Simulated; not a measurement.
TiTe2, element substitutions

The parent structure is TiTe₂ in the CdI2 type structure (space group P-3m1, No. 164; a = 3.6178 Å, c = 6.2248 Å; layered, stacked along the Cartesian z axis).

Each row replaces one element on all its sites; cell and atoms are relaxed.

Computed with an electronic-structure code, PBEsol-D3(BJ), PAW, cutoff 420 eV, no SOC.

```tsv
change	c/a ratio	shortest interatomic distance	density
base	1.721	2.712 Å	7.13 g/cm³
Te → H	1.350	1.873 Å	3.16 g/cm³
Te → Sb	1.960	2.762 Å	7.74 g/cm³
Te → I	1.830	2.762 Å	6.36 g/cm³
```

Stability against distortions was not tested. As relaxed here, TiH2 and TiSb2 are hypothetical phases, not in the database extracts checked. For TiI2 in this form, whether it has been made was not checked. The final runs are not spin-polarised. TiH2 changed shape or symmetry markedly on relaxing and may have left the parent's structure type. TiSb2 and TiI2 have a high density of states at the Fermi level and may be magnetic at this level.
